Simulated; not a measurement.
Thickness series in LiF

Consider LiF in the rock salt structure (space group Fm-3m, No. 225; a = 3.990 Å). Axes: x, y, z lie along the cube axes.

Free-standing slabs (2 atom(s) a layer) normal to the z axis with 15 Å of vacuum; in-plane cell held at bulk.

Level of theory: r2SCAN (plane waves to 500 eV, PAW, no spin-orbit coupling).

Notes on the quantities. excess energy per area of both faces: slab less bulk energy over the cell's area: twice a surface energy. band gap and smallest direct gap: in the slabs the lowest empty level is a free-electron-like state in the vacuum, so these gaps run from the valence band to about the vacuum level and depend somewhat on the vacuum's width; they don't show a narrowing of the gap inside LiF.

| change | gap character | excess energy per area of both faces | band gap | smallest direct gap | shortest interatomic distance |
|---|---|---|---|---|---|
| base | – | – | 10.33 eV | 10.33 eV | 1.995 Å |
| 1 layer | indirect, X → Γ | – | 7.01 eV | 7.30 eV | 1.995 Å |
| 2 layers | indirect, Γ–X (71 % along) → Γ | 0.86 J/m² | 7.67 eV | 7.75 eV | … |
| 3 layers | indirect, X → Γ | 0.87 J/m² | … | 7.77 eV | 1.956 Å |
| 4 layers | indirect, X → Γ | 0.87 J/m² | 7.72 eV | 7.80 eV | 1.956 Å |
| 5 layers | indirect, X → Γ | 0.87 J/m² | 7.71 eV | 7.81 eV | 1.957 Å |
| 6 layers | indirect, X → Γ | 0.87 J/m² | 7.72 eV | 7.81 eV | 1.956 Å |
| 7 layers | indirect, X → Γ | 0.87 J/m² | 7.72 eV | 7.82 eV | 1.956 Å |

Some entries are withheld; estimate them.


- 2 layers, shortest interatomic distance: 1.962 Å
- 3 layers, band gap: 7.69 eV

Slab and bulk use different k-meshes, which limits the precision of the excess energy. Stability against distortions was not tested. Labels are those of the standard path for the cell's own space group.

The program is a quantum-chemistry and plane-wave code.
